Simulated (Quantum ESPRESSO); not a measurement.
Worked example: self-consistent single point of NaBr (Fm-3m, 2 atoms in the cell) in Quantum ESPRESSO.

Method: PBE, PseudoDojo standard norm-conserving (PBE) pseudopotentials (plane waves; Quantum ESPRESSO).

```yaml
crystal:
  lattice:
    - [-2.94733, 0.00000, 2.94733]
    - [0.00000, 2.94733, 2.94733]
    - [-2.94733, 2.94733, 0.00000]
  atoms:
    - { symbol: Na, position: [0.00000, 0.00000, 0.00000] }
    - { symbol: Br, position: [0.50000, 0.50000, 0.50000] }
```

Reference input (self-consistent single point, DFT, PBE, plane waves, PseudoDojo standard norm-conserving (PBE) pseudopotentials): ecutwfc = 90 Ry; occupations = fixed; potentials = {Na: Na.upf, Br: Br.upf}; K_POINTS = automatic 5 5 5 0 0 0; nbnd = 14; conv_thr = 1e-08 Ry; mixing_beta = 0.3. This run's input differs from it in these lines:

```diff
@@ -13,2 +13,3 @@
    ecutwfc = 90
+   ecutrho = 180
    occupations = 'fixed'
```

Output (repeated stretches shortened):

```
     Self-consistent Calculation

     iteration #  1     ecut=    90.00 Ry     beta= 0.30

     Threshold (ethr) on eigenvalues was too large:
     Diagonalizing with lowered threshold

     total energy              =    -123.12580697 Ry
     estimated scf accuracy    <       0.03074759 Ry

     iteration #  2     ecut=    90.00 Ry     beta= 0.30

     total energy              =    -123.12538152 Ry
     estimated scf accuracy    <       0.00737944 Ry

     iteration #  3     ecut=    90.00 Ry     beta= 0.30

     total energy              =    -123.12663335 Ry
     estimated scf accuracy    <       0.00068114 Ry

   [... 2 blocks of this kind left out ...]

     iteration #  6     ecut=    90.00 Ry     beta= 0.30

     total energy              =    -123.12670076 Ry
     estimated scf accuracy    <       0.00000003 Ry

     iteration #  7     ecut=    90.00 Ry     beta= 0.30
     End of self-consistent calculation

     highest occupied, lowest unoccupied level (ev):     1.7205    6.0041

!    total energy              =    -123.12670075 Ry
     estimated scf accuracy    <          4.7E-09 Ry

     convergence has been achieved in   7 iterations

     Forces acting on atoms (cartesian axes, Ry/au):

     atom    1 type  1   force =     0.00000000    0.00000000   -0.00000000
     atom    2 type  2   force =    -0.00000000   -0.00000000    0.00000000

     Total force =     0.000000     Total SCF correction =     0.000000

          total   stress  (Ry/bohr**3)                   (kbar)     P=       19.76
   0.00013430   0.00000000   0.00000000           19.76        0.00        0.00
  -0.00000000   0.00013430  -0.00000000           -0.00       19.76       -0.00
   0.00000000  -0.00000000   0.00013430            0.00       -0.00       19.76

   JOB DONE.
```

The run converged in 7 iterations. Against the reference run the free energy drops by 4.0 meV/atom, the pressure goes from 1.64 to 1.98 GPa and the gap on the mesh hardly changes (4.275 to 4.284 eV). The reference run uses the default density cutoff of four times ecutwfc, 360 Ry. At 180 Ry the density is cut short, so these shifts are numerical errors, and the lower energy is not a better one.

The starting cell comes from a database of computed structures (which also holds hypothetical and non-ambient phases and stackings), without a prior relaxation at this level. Its lattice was rescaled by a random factor within 2.5 % of one.
